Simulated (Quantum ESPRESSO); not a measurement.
Output of a Quantum ESPRESSO run (abridged):

```
     file Co.pbe-n-rrkjus_psl.1.0.0.UPF: wavefunction(s)  3D renormalized
     file Ni.pbe-n-rrkjus_psl.1.0.0.UPF: wavefunction(s)  3D renormalized
     G-vector sticks info
     --------------------
     sticks:   dense  smooth     PW     G-vecs:    dense   smooth      PW
     Sum        2383    1585    463                54053    29415    4617

     bravais-lattice index     =            4
     lattice parameter (alat)  =      10.7258  a.u.
     unit-cell volume          =     616.2082 (a.u.)^3
     number of atoms/cell      =            9
     number of atomic types    =            3
     number of electrons       =        72.00
     number of Kohn-Sham states=           43
     kinetic-energy cutoff     =      50.0000  Ry
     charge density cutoff     =     300.0000  Ry
     scf convergence threshold =      1.0E-10
     mixing beta               =       0.7000
     number of iterations used =            8  plain     mixing
     Exchange-correlation= PBESOL
                           (   1   4  10   8   0   0   0)

     crystal axes: (cart. coord. in units of alat)
               a(1) = (   1.000000   0.000000   0.000000 )
               a(2) = (  -0.500000   0.866025   0.000000 )
               a(3) = (   0.000000   0.000000   0.576642 )

     reciprocal axes: (cart. coord. in units 2 pi/alat)
               b(1) = (  1.000000  0.577350 -0.000000 )
               b(2) = (  0.000000  1.154701  0.000000 )
               b(3) = (  0.000000 -0.000000  1.734179 )

     ./Co.pbe-n-rrkjus_psl.1.0.0.UPF
     Pseudo is Ultrasoft + core correction, Zval =  9.0
     Using radial grid of 1193 points,  6 beta functions with:
     Q(r) pseudized with 0 coefficients

     ./Ni.pbe-n-rrkjus_psl.1.0.0.UPF
     Pseudo is Ultrasoft + core correction, Zval = 10.0
     Using radial grid of 1195 points,  6 beta functions with:
     Q(r) pseudized with 0 coefficients

     ./P.pbe-n-rrkjus_psl.1.0.0.UPF
     Pseudo is Ultrasoft + core correction, Zval =  5.0
     Using radial grid of 1147 points,  6 beta functions with:
     Q(r) pseudized with 0 coefficients

     atomic species   valence    mass     pseudopotential
     Co                9.00    58.93320     Co( 1.00)
     Ni               10.00    58.69340     Ni( 1.00)
     P                 5.00    30.97380     P ( 1.00)

     12 Sym. Ops. (no inversion) found

   Cartesian axes

     site n.     atom                  positions (alat units)
         1        Co     tau(   1) = (  -0.3692250   0.6395165   0.0000000  )
         2        Co     tau(   2) = (   0.7384500   0.0000000   0.0000000  )
         3        Co     tau(   3) = (   0.1307750   0.2265089   0.0000000  )
         4        Ni     tau(   4) = (  -0.1975300   0.3421320   0.2883209  )
         5        Ni     tau(   5) = (   0.3950600   0.0000000   0.2883209  )
         6        Ni     tau(   6) = (   0.3024700   0.5238934   0.2883209  )
         7        P      tau(   7) = (  -0.0000000   0.5773503   0.0000000  )
         8        P      tau(   8) = (   0.5000000   0.2886751   0.0000000  )
         9        P      tau(   9) = (   0.0000000   0.0000000   0.2883209  )

     number of k points=    20  Marzari-Vanderbilt smearing, width (Ry)=  0.0037
                       cart. coord. in units 2pi/alat
        k(    1) = (   0.0000000   0.0000000   0.0000000), wk =   0.0114286
        k(    2) = (   0.0000000   0.0000000   0.2477398), wk =   0.0228571
        k(    3) = (   0.0000000   0.0000000   0.4954796), wk =   0.0228571
   [... 17 lines left out ...]

     Dense  grid:    54053 G-vectors     FFT dimensions: (  60,  60,  36)

     Smooth grid:    29415 G-vectors     FFT dimensions: (  50,  50,  27)

     Initial potential from superposition of free atoms

     starting charge      71.9980, renormalised to      72.0000

     Self-consistent Calculation

     iteration #  1     ecut=    50.00 Ry     beta= 0.70
     Davidson diagonalization with overlap
     ethr =  1.00E-02,  avg # of iterations =  3.0

     Threshold (ethr) on eigenvalues was too large:
     Diagonalizing with lowered threshold

     Davidson diagonalization with overlap
     ethr =  8.01E-04,  avg # of iterations =  2.4

     total energy              =    -570.10490705 Ry
     estimated scf accuracy    <       0.46190685 Ry

     iteration #  2     ecut=    50.00 Ry     beta= 0.70
     Davidson diagonalization with overlap
     ethr =  6.42E-04,  avg # of iterations =  6.4

     total energy              =    -569.24979897 Ry
     estimated scf accuracy    <      13.47744913 Ry

     iteration #  3     ecut=    50.00 Ry     beta= 0.70
     Davidson diagonalization with overlap
     ethr =  6.42E-04,  avg # of iterations =  5.0

     total energy              =    -570.18591015 Ry
     estimated scf accuracy    <       2.64904856 Ry

   [... 11 blocks of this kind left out ...]

     iteration # 15     ecut=    50.00 Ry     beta= 0.70
     Davidson diagonalization with overlap
     ethr =  7.22E-13,  avg # of iterations =  2.2

     total energy              =    -570.42877344 Ry
     estimated scf accuracy    <          3.3E-10 Ry

     iteration # 16     ecut=    50.00 Ry     beta= 0.70
     Davidson diagonalization with overlap
     ethr =  4.57E-13,  avg # of iterations =  2.0

     End of self-consistent calculation

          k = 0.0000 0.0000 0.0000 (  3661 PWs)   bands (ev):

     0.8336   3.4085   3.9255   8.2450   8.2450   8.6212   8.6212  10.3780
    10.9883  10.9883  10.9961  11.1973  12.5614  12.5614  12.6124  12.6124
    12.6426  12.6426  12.8491  13.1644  13.1644  13.1841  13.8094  13.8094
    13.8165  13.8165  13.9751  14.2427  14.7080  14.7194  14.7194  14.7939
    15.0321  15.0321  15.1904  15.1904  15.2709  15.3732  19.3518  19.5473
    19.5473  19.7422  20.3152

          k = 0.0000 0.0000 0.2477 (  3638 PWs)   bands (ev):

     1.0794   3.5204   4.0453   8.4574   8.4574   8.8110   8.8110  10.0286
    10.4887  10.7863  10.9363  10.9363  12.2462  12.2462  12.3146  12.3146
    12.7780  12.9666  12.9666  13.1551  13.2782  13.2782  13.8116  13.8116
    13.8535  13.9737  13.9737  14.1078  14.6690  14.7031  14.7031  15.0556
    15.0783  15.0783  15.1053  15.2092  15.2092  15.6166  18.2525  18.5665
    19.3556  19.3556  21.2877

   [... 18 blocks of this kind left out ...]

     the Fermi energy is    15.5965 ev

!    total energy              =    -570.42877344 Ry
     estimated scf accuracy    <          5.4E-11 Ry
     smearing contrib. (-TS)   =       0.00008454 Ry
     internal energy E=F+TS    =    -570.42885798 Ry

     The total energy is F=E-TS. E is the sum of the following terms:
     one-electron contribution =     -24.72613877 Ry
     hartree contribution      =     111.54854526 Ry
     xc contribution           =    -235.45860215 Ry
     ewald contribution        =    -421.79266232 Ry

     convergence has been achieved in  16 iterations

     Forces acting on atoms (cartesian axes, Ry/au):

     atom    1 type  1   force =    -0.00115175    0.00199488    0.00000000
     atom    2 type  1   force =     0.00230349    0.00000000    0.00000000
     atom    3 type  1   force =    -0.00115175   -0.00199488    0.00000000
     atom    4 type  2   force =    -0.00227981    0.00394874    0.00000000
     atom    5 type  2   force =     0.00455961    0.00000000    0.00000000
     atom    6 type  2   force =    -0.00227981   -0.00394874    0.00000000
     atom    7 type  3   force =     0.00000000   -0.00000000    0.00000000
     atom    8 type  3   force =    -0.00000000   -0.00000000    0.00000000
     atom    9 type  3   force =     0.00000000    0.00000000    0.00000000

     Total force =     0.008848     Total SCF correction =     0.000021

          total   stress  (Ry/bohr**3)                   (kbar)     P=       79.84
   0.00061093   0.00000000  -0.00000000           89.87        0.00       -0.00
   0.00000000   0.00061093  -0.00000000            0.00       89.87       -0.00
   0.00000000   0.00000000   0.00040632            0.00        0.00       59.77

   JOB DONE.
```

### Question
Write an input that gives this output.

### Answer
Other spellings and defaults could give the same log, and not every line can be read from it. The input that was run (DFT, PBEsol, plane waves, PSlibrary ultrasoft (PBE) pseudopotentials):

```fortran
&control
  calculation = 'scf',
  prefix = 'CoNiP',
  outdir = './out',
  pseudo_dir = './',
  tprnfor = .true.,
  tstress = .true.,
/
&system
  ibrav = 4,
  celldm(1) = 10.725812835,
  celldm(3) = 0.57664186005,
  nat = 9,
  ntyp = 3,
  ecutwfc = 50,
  ecutrho = 300,
  occupations = 'smearing',
  smearing = 'marzari-vanderbilt',
  degauss = 0.0036749,
  input_dft = 'pbesol',
/
&electrons
  conv_thr = 1e-10,
/
ATOMIC_SPECIES
Co    58.9332  Co.pbe-n-rrkjus_psl.1.0.0.UPF
Ni    58.6934  Ni.pbe-n-rrkjus_psl.1.0.0.UPF
P     30.9738  P.pbe-n-rrkjus_psl.1.0.0.UPF
ATOMIC_POSITIONS crystal
Co    0.000000000    0.738450000    0.000000000
Co    0.738450000    0.000000000    0.000000000
Co    0.261550000    0.261550000    0.000000000
Ni    0.000000000    0.395060000    0.500000000
Ni    0.395060000    0.000000000    0.500000000
Ni    0.604940000    0.604940000    0.500000000
P     0.333333333    0.666666667    0.000000000
P     0.666666667    0.333333333    0.000000000
P     0.000000000    0.000000000    0.500000000
K_POINTS automatic
5 5 7  0 0 0
```

The starting cell comes from a database of computed structures (which also holds hypothetical and non-ambient phases and stackings), without a prior relaxation at this level. Its lattice was rescaled by a random factor within 2.5 % of one. Spin polarisation is off, so a magnetic state, if there is one, cannot be reached. With a pressure of about 8 GPa the cell is away from its equilibrium volume at this level.
